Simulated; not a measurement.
## H on the 1x1 (0001) surface of WC-type WN (cut with top plane W), one in a 2x2 cell, started at the site 'hollow W-W-W'

The numbers are results of PBE (plane waves to 420 eV, PAW), not measurements.

Model: 29-atom slab, 8.6 Å thick at the start under the adsorbate (thin: gaps and levels are the slab's own), 6x6x1 mesh, Fermi-Dirac 0.1 eV, dipole correction, 12 atoms held, the rest relaxed; start symmetry kept, larger cells not searched; no spin, no spin-orbit, no U, no dispersion correction. At the end it is bonded to 3 W. In PBE it is, or lies within 0.03 eV of, the lowest of the starts that converged.

```
Property                                                                                                               Result
--------------------------------------------------------------------------------------  -------------------------------------
adsorption energy against ½ H2(g)                                                                                    -0.94 eV
work function of the top face                                                                                         5.04 eV
change of the work function                                                                                          -0.13 eV
change of the step from the bottom to the top vacuum level, against the clean slab                                   -0.14 eV
energy released by relaxation                                                                                        0.014 eV
height of the binding atom over the mean of the host atoms within 0.3 Å of the top one                             2.127 bohr
nearest host atoms of the binding atom                                                  W at 2.00 Å, W at 2.00 Å, W at 2.00 Å
largest move of a host atom                                                                                            0.02 Å
cost                                                                                              very roughly 6 core-minutes
```

A negative adsorption energy means that the adsorbate is more stable on the surface than in its reference.
